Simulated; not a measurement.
Start of a relaxation of Ga(As,Sb) alloy cell Ga8As7Sb (zinc blende start), prepared with a machine-learned potential:

```
CELL_PARAMETERS angstrom
     -0.00380     5.80844     5.80929
      5.80804    -0.00284     5.80833
      5.80776     5.80721    -0.00256
ATOMIC_POSITIONS crystal
  Ga 0.99552 0.99787 0.01429
  Ga 0.99656 0.99636 0.49676
  Ga 0.99682 0.50070 0.00020
  Ga 0.99438 0.51294 0.49404
  Ga 0.50224 0.99823 0.00059
  Ga 0.51367 0.99519 0.49730
  Ga 0.49927 0.50131 0.00131
  Ga 0.49930 0.50188 0.49705
  As 0.12944 0.12564 0.12249
  Sb 0.12532 0.12438 0.62659
  As 0.12541 0.62336 0.12428
  As 0.12509 0.62279 0.62607
  As 0.62388 0.12611 0.12472
  As 0.62485 0.12722 0.62588
  As 0.62550 0.62519 0.12520
  As 0.62279 0.62288 0.62820
```

Calculation: PBE (plane waves to 420 eV, PAW). Scalar-relativistic, without spin–orbit coupling. Its k-point mesh 4×4×4, Fermi–Dirac width 0.01 eV.

Held fixed: nothing of the cell; free forces relaxed under 0.03 eV/Å.

Q: What does it relax into, and how much energy is released?

A: The energy falls by 0.020 eV, and the end has space group F-43m.

```
CELL_PARAMETERS angstrom
     -0.00045     5.80893     5.80926
      5.80868     0.00001     5.80881
      5.80902     5.80881    -0.00033
ATOMIC_POSITIONS crystal
  Ga 0.99545 0.99581 0.01379
  Ga 0.99555 0.99561 0.49592
  Ga 0.99904 0.50042 0.00061
  Ga 0.99556 0.51358 0.49567
  Ga 0.50037 0.99917 0.00055
  Ga 0.51345 0.99560 0.49591
  Ga 0.50027 0.50041 0.00065
  Ga 0.50026 0.50052 0.49935
  As 0.12493 0.12498 0.12553
  Sb 0.12505 0.12511 0.62536
  As 0.12486 0.62536 0.12530
  As 0.12484 0.62522 0.62517
  As 0.62507 0.12498 0.12550
  As 0.62517 0.12504 0.62513
  As 0.62502 0.62509 0.12530
  As 0.62516 0.62517 0.62522
```
